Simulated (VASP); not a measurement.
## CsBr: transverse stress against strain

CsBr (CsCl type, Pm-3m, 38.333 Å³/atom and stress up to 0.01 GPa in the relaxed cell, cube axes along x, y and z) under an equal strain ε along x and y, with z held. PBEsol in VASP (plane waves, PAW), 480 eV, 8×8×8 Γ-centred mesh, Gaussian smearing 0.05 eV; ions are relaxed, or left where forces stay under 0.02 eV/Å, within the symmetry of each cell. Stress is positive for a compressed cell.

Here s stands for strain and y for stress zz.

| strain (%) | stress zz (GPa) |
|---|---|
| -1.50 | 0.27 |
| -1.00 | 0.17 |
| -0.50 | 0.08 |
| 0.00 | -0.01 |
| 0.50 | -0.09 |
| 1.00 | -0.16 |
| 1.50 | -0.22 |
| 3.00 | ? |

### Question
Fit y against s with a straight line, and predict the withheld value at s = 3.00.

### Answer
Means: s 0, y 0.006. About the means, the sum of products is -1.1500 and the sum of squares of s is 7.0000; the slope is their ratio. Least squares gives y = 0.006 - 0.1643·s. Residuals (row less fit): 0.018, 0.000, -0.008, -0.016, -0.014, -0.002, 0.020; standard error 0.016 (degrees of freedom: 5). The slope gives the elastic constant 2C12 = 16.4 ± 0.6 GPa (± standard error of the fit, which holds the terms cut off). At the withheld row, y = 0.006 - 0.1643 × 3.0 = -0.487 GPa. The calculation gives -0.37 GPa, 0.117 GPa above the prediction (18.3 % of the range of y in the table). The row lies outside the fitted rows, so this is an extrapolation. From the scatter of the fitted rows alone, a prediction at this place has a standard error of 0.025 GPa, so the miss is 4.7 times that.

A polynomial of degree 2 through the 12 other runs of the series gives -0.36 there, so most of the miss is curvature that the fit leaves out. Rows are the converged runs of the series near zero and its far end, less any whose ions stayed unrelaxed beside relaxed ones; series whose fitted rows scatter by over a few per cent of the range, as at a crossing or softening among them, aren't shown in this form. Most that stay on the fit to the last digits aren't either.
